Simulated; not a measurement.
Structure of liquid or glassy (it is in mid-quench) Si18B8C12N26 (periodic cell): The frame is taken from the quench, at a set temperature of 2392 K (mean kinetic temperature of the ramp that ends there 2393 K), run with the CHGNet potential and a short-range wall. N atoms were pushed apart under 1.9 Å during the dynamics, to hinder bonds among them. The volume is set by the preparation, not predicted. It is a model cell: composition and starting density were chosen by hand, and all elements were melted together. Levels lie close to the Fermi energy in this frame, and no moments were tried. The stretch lasted under a few ps.

```
CELL_PARAMETERS angstrom
      9.39974     0.00000     0.00000
      0.00000     9.39974     0.00000
      0.00000     0.00000     9.39974
ATOMIC_POSITIONS crystal
  Si 0.36386 0.59286 0.05682
  Si 0.63198 0.35207 0.15279
  Si 0.00178 0.69736 0.21889
  Si 0.10656 0.16939 0.17748
  Si 0.60812 0.75839 0.72127
  Si 0.88294 0.28905 0.52775
  Si 0.82785 0.58782 0.98716
  Si 0.36483 0.69698 0.45177
  Si 0.16835 0.85971 0.88827
  Si 0.09113 0.12025 0.90502
  Si 0.92193 0.74203 0.75067
  Si 0.58166 0.09508 0.00347
  Si 0.62252 0.68122 0.24647
  Si 0.44619 0.92914 0.47522
  Si 0.06521 0.43775 0.54251
  Si 0.58296 0.41079 0.78194
  Si 0.74300 0.13464 0.42191
  Si 0.13960 0.93769 0.41975
  B  0.46068 0.36852 0.30877
  B  0.75114 0.16040 0.77068
  B  0.87363 0.31161 0.97859
  B  0.86730 0.58795 0.44574
  B  0.88737 0.33193 0.20468
  B  0.66099 0.91931 0.18213
  B  0.20511 0.22317 0.42834
  B  0.86480 0.84527 0.51931
  C  0.63154 0.86850 0.34601
  C  0.68782 0.56183 0.75712
  C  0.17368 0.65767 0.97279
  C  0.64481 0.84154 0.04581
  C  0.34036 0.37850 0.61916
  C  0.46316 0.34137 0.04565
  C  0.24327 0.48716 0.62636
  C  0.45196 0.14160 0.47976
  C  0.36851 0.32905 0.18288
  C  0.86577 0.48017 0.56857
  C  0.35129 0.24823 0.49292
  C  0.83374 0.52408 0.71059
  N  0.42085 0.20704 0.94414
  N  0.84816 0.29659 0.35493
  N  0.48340 0.77972 0.58057
  N  0.99037 0.92676 0.51066
  N  0.61087 0.91777 0.94448
  N  0.57910 0.18172 0.42564
  N  0.94853 0.21537 0.08498
  N  0.18300 0.08631 0.31256
  N  0.25424 0.61100 0.55097
  N  0.04176 0.62766 0.03307
  N  0.79322 0.83805 0.67432
  N  0.07848 0.97162 0.00033
  N  0.80603 0.15527 0.62525
  N  0.63985 0.07095 0.15553
  N  0.56999 0.48724 0.23163
  N  0.06762 0.28269 0.46092
  N  0.25363 0.29702 0.14816
  N  0.74665 0.93439 0.42130
  N  0.79553 0.26331 0.85660
  N  0.45770 0.41996 0.65595
  N  0.01012 0.56974 0.37121
  N  0.44912 0.46381 0.94130
  N  0.79380 0.66081 0.16119
  N  0.46147 0.69112 0.28400
  N  0.80513 0.42111 0.06488
  N  0.29559 0.85652 0.39459
```

These are PBE, scalar-relativistic without spin-orbit coupling (plane waves to 420 eV, PAW) values and carry that method's errors. Sampling: the zone centre alone; Fermi-Dirac width 0.1 eV; no spin polarisation. One k-point is coarse where levels lie close to the Fermi energy, as here: forces can move by some tenths of an eV/Å on a denser mesh.

Question: What static pressure (without the ions' kinetic part) does the frame have on this sampling and cutoff?

Answer: 0.48 GPa

Question: Give the forces on the atoms.

Answer: 
```tsv
atom	Fx	Fy	Fz
Si1	-0.10	-0.02	-0.92
Si2	2.55	-2.80	-2.43
Si3	-1.54	-0.77	0.35
Si4	2.10	1.41	-2.19
Si5	1.76	0.08	-1.14
Si6	1.61	0.86	2.39
Si7	0.80	3.13	0.24
Si8	2.48	-0.23	-2.11
Si9	0.13	-1.86	-0.32
Si10	0.52	0.86	-1.01
Si11	0.98	-1.86	1.79
Si12	-3.98	2.47	-6.65
Si13	6.26	-1.17	0.05
Si14	2.37	1.59	-1.89
Si15	2.18	5.77	-0.51
Si16	-3.35	-0.34	1.56
Si17	0.72	-5.44	-0.68
Si18	-1.71	-0.02	-1.69
B19	1.62	1.47	0.67
B20	0.38	-0.01	-2.60
B21	-1.37	-2.19	-1.22
B22	3.22	1.03	-1.62
B23	-1.15	-1.76	-0.17
B24	-1.02	3.00	2.88
B25	-1.51	-2.24	-0.89
B26	-2.74	2.63	0.07
C27	0.77	1.00	-0.25
C28	2.42	1.09	0.21
C29	-2.37	-0.50	0.91
C30	-0.48	-2.42	0.62
C31	1.40	-3.15	-3.36
C32	0.02	-2.08	-4.64
C33	-4.89	1.85	-2.59
C34	3.98	-1.35	-0.50
C35	6.68	2.38	0.37
C36	0.70	-1.56	1.97
C37	-3.59	2.68	0.09
C38	-1.16	3.01	0.98
N39	4.03	0.07	1.76
N40	-3.06	-2.49	-4.68
N41	0.64	0.78	1.20
N42	2.18	-0.73	-0.46
N43	-1.12	-1.78	-4.64
N44	-4.86	1.61	0.76
N45	0.12	2.66	2.96
N46	-1.04	0.61	2.47
N47	-1.17	-2.70	2.10
N48	2.56	0.95	0.30
N49	-1.80	-0.50	-0.91
N50	-0.04	0.09	0.84
N51	-0.48	0.83	-2.99
N52	2.65	0.13	5.78
N53	-1.07	0.68	5.19
N54	1.52	-0.96	1.92
N55	-11.99	-3.90	-0.97
N56	0.53	-0.54	0.01
N57	1.28	1.34	2.81
N58	4.72	0.04	2.57
N59	-2.43	0.13	0.42
N60	0.46	-0.74	1.84
N61	0.97	1.80	0.55
N62	-7.48	0.39	1.48
N63	0.47	-2.86	2.08
N64	-0.27	0.55	1.87
```
(forces in eV/Å)
